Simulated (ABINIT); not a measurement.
**A worked fit of the energy against the cutoff, with one run withheld: AlN (R3m, 2 atoms in the cell)**

```
AlN
1.0
    0.00000     2.20095     2.20095
    2.20095     0.00000     2.20095
    2.20095     2.20095     0.00000
Al N
1 1
Direct
  0.00656   0.00656   0.00656
  0.25000   0.25000   0.25000
```

Level of theory: PBEsol, norm-conserving pseudopotentials (PseudoDojo nc-sr-04 PBEsol standard) (plane waves; ABINIT).

Base settings: pseudos = [Al.upf, N.upf]; ecut = 42 Ha; ixc = -116133; occopt = 3; tsmear = 0.05 eV; ngkpt = 4 4 4; nshiftk = 1; shiftk = 0 0 0; potentials = PseudoDojo nc-sr-04 PBEsol standard; nband = 9.

The last step of the ladder, which sets the zero, is ecut = 101 Ha.

The starting cell has typed, rounded lattice constants, without a prior relaxation at this level. Its lattice was rescaled by up to half a per cent. One atom was moved a little off its site on purpose.

An empirical form for the window shown: the miss falls exponentially with the largest wave vector, which goes as √cutoff: ln(ΔF) = a + b·√cutoff.

| ecut | √cutoff (√Ha) | F less the last step's (meV/atom) | ln of it |
|---|---|---|---|
| 19 Ha | 4.359 | 834.21 | 6.726 |
| 21 Ha | 4.583 | 517.68 | 6.249 |
| 23 Ha | 4.796 | ? | ? |
| 25 Ha | 5.000 | 168.08 | 5.124 |
| 29 Ha | 5.385 | 47.09 | 3.852 |

### Question
Fit the line to the 4 rows given and predict the withheld one.

### Answer
Means: x̄ = 4.8317, ȳ = 5.4878. Σ(x − x̄)(y − ȳ) = -1.741 and Σ(x − x̄)² = 0.6198, so b = -2.809 and a = ȳ − b·x̄ = 19.060; ΔF halves for each 0.25 in √cutoff. The largest residual of the fitted rows is 0.11. At x = 4.796 the line gives 5.588, that is 267 meV/atom. The run gave 301.01 meV/atom, a miss of 34.01 meV/atom (11 %). The table is a window of a longer ladder. The rows were chosen because the form fits them, the withheld one included, so this shows the method and is no test of the form.

Left out of this page: 10 runs of the series outside the window shown, repeating another row's setting, or not comparable.
